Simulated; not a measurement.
A run: ZrO2 with a change (Zr → Mg); DFT with r2SCAN, PAW potentials and a 500 eV plane-wave cutoff, no SOC.

Input:

Input:
```yaml
crystal:
  lattice:
    - [1.8931059601, -2.6844001519, 0]
    - [1.8931059601, 2.6844001519, 0]
    - [-1.8915489229, 0, 5.5434086684]
  atoms:
    - { symbol: Mg, position: [0.1293089797, 0.1293089797, 0.2585036578] }
    - { symbol: Mg, position: [0.8706910203, 0.8706910203, 0.7414963422] }
    - { symbol: O, position: [0.5, 0, 0] }
    - { symbol: O, position: [0, 0.5, 0] }
    - { symbol: O, position: [0.2500038209, 0.7499961791, 0.5] }
    - { symbol: O, position: [0.7499961791, 0.2500038209, 0.5] }
basis: { ecutwfc: 500, ecutrho_ratio: 4, xc_grid: 4, fft_grid_basis: typed }
kpoints: { mp_grid: { grid: [13, 13, 7] } }
hamiltonian:
  xc: r2scan
  dispersion: none
  pseudopotentials: { kind: paw }
scf: { occupations: { method: fermi_dirac, width: 0.05 }, convergence: { dr2_threshold: 0.0000000006 } }
output: { forces: true, stress: true }
checkpoint: { write: state.ck, write_every: 1000 }
```

Output (explanatory and most iteration lines left out):

```
Pseudopotential: Mg, paw, valence charge 10
Pseudopotential: O, paw, valence charge 6
Crystal: 6 atoms, lattice volume = 56.342 Å³
Basis set: ecut = 500 eV, 1421 PW (Γ), exchange–correlation on 96×96×180 points (64 copies of the dense FFT grid, shifted against one another)
Bands: 28, of which v1, the nominal top of the filled ones, is band 22 counted from 1 (21 counted from 0)
Symmetry: 4 space group operations
Space group: C2/m (ITA 12), of the structure as read, at distance tolerance 3.8e-5 Å
k-points: 322 of 1183
Functional: x = r2scan, c = r2scan; τ floored in thin density (d = 2e-4 eV/Å³)
SCF iter   1: F=—  HF=-6125.008393 eV  |F-HF|=—  |Δ(HF+E_count)|=         —  Δρ=1.26e-2  dr2=2.52e-2  dr2_τ=1.53e-1  ethr=1.77e-3  ⟨swp⟩=6.0  Hψ=41254  notcnv=0
SCF iter   2: F=—  HF=-6125.169951 eV  |F-HF|=—  |Δ(HF+E_count)|=   1.62e-1  Δρ=3.75e-3  dr2=5.72e-3  dr2_τ=1.82e-4  ethr=5.73e-5  ⟨swp⟩=2.9  Hψ=20599  notcnv=0  defer=414
SCF 1 converged in 8 iterations: F = -6125.167503 eV  dr2 = 1.43e-11
SCF converged after 8 iterations
Free energy (F): -6125.167503 eV
Internal energy: -6125.147730 eV  (E = F + TS)
E sigma→0 (E₀):  -6125.157616 eV
Entropy (-TS):   -0.019774 eV (-3.296 meV/atom)
Fermi energy:    6.683953 eV
--- Forces (eV/Å), atoms counted from 1 ---
  atom   1  Mg    -0.00011167     0.00000000    -0.00000296
  atom   2  Mg     0.00011167     0.00000000     0.00000296
  atom   3  O     -0.00000000     0.00000000     0.00000000
  atom   4  O     -0.00000000    -0.00000000     0.00000000
  atom   5  O      0.00000000    -0.00000713     0.00000000
  atom   6  O      0.00000000     0.00000713     0.00000000
--- Stress (GPa, compression-positive) ---
       -0.000087       0.000000      -0.001251
        0.000000      -0.000705       0.000000
       -0.001251       0.000000       0.000047
  P = ⅓ Tr σ = -0.0002 GPa (-0.002 kbar)
```

Whether these cells are dynamically stable was not tested. The run is without spin polarisation, so a magnetic state of lower energy is not ruled out. The cell was made from monoclinic ZrO2 by this change: Zr → Mg, and then relaxed, which took it far from the ZrO2 structure. It is a hypothetical MgO2 with evenly spaced chains of O atoms (O–O 1.89 Å), not the known magnesium peroxide with its O–O pairs.
